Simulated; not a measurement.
Start from Li in the bcc (W type) structure (space group Im-3m, No. 229; a = 3.4352 Å; relaxed with 0.1 eV smearing). Axes: x, y, z lie along the cube axes.

Level of theory: DFT with PBE, PAW potentials and a 420 eV plane-wave cutoff, spin-orbit coupling left out.

Strains are applied to the cell and any free atomic positions relax.

One change was made to it. Results:

The pressure (mean of the normal stresses, compression positive) goes from zero to 0.3 GPa; the shortest interatomic distance shrinks by 0.020 Å to 2.955 Å.

Question: What was done to the base?
(A) uniaxial strain ε_zz = +1.00 %
(B) uniaxial strain ε_zz = −0.50 %
(C) uniaxial strain ε_zz = −2.00 %

Answer: C, uniaxial strain ε_zz = −2.00 %. For comparison, the shortest interatomic distance in the other runs: uniaxial strain ε_zz = +1.00 % gives 2.985 Å; uniaxial strain ε_zz = −0.50 % gives 2.970 Å.

Stability against distortions was not tested.
